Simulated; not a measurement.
Start from Mg2Ge in the anti-fluorite structure (space group Fm-3m, No. 225).

```
Mg2Ge
1.0
    0.00000     3.21062     3.21062
    3.21062     0.00000     3.21062
    3.21062     3.21062     0.00000
Mg Ge
2 1
Direct
  0.25000   0.25000   0.25000
  0.75000   0.75000   0.75000
  0.00000   0.00000   0.00000
```

Cartesian axes are those of the cell as printed.

The values are results of Kohn–Sham DFT with the PBE functional, run with PAW and 420 eV plane waves, no spin-orbit coupling, not measurements.

Base values:

| Item | Result |
|---|---|
| Band gap | 0.17 eV |
| Volume per atom | 22.06 Å³ |

It is then changed as follows: tensile biaxial strain of 0.83 % in the plane normal to [111], as in epitaxy on a mismatched substrate; the out-of-plane cell vector and the atoms relax.

Q: How does this affect the band gap?

A: The band gap decreases by 0.04 eV, from 0.17 eV to 0.13 eV.

Q: Predict the new volume per atom.

A: The volume per atom goes up by 0.29 Å³ to 22.35 Å³.

Whether these cells are dynamically stable was not tested. The zero or small gap of Mg2Ge can change with the level of theory.
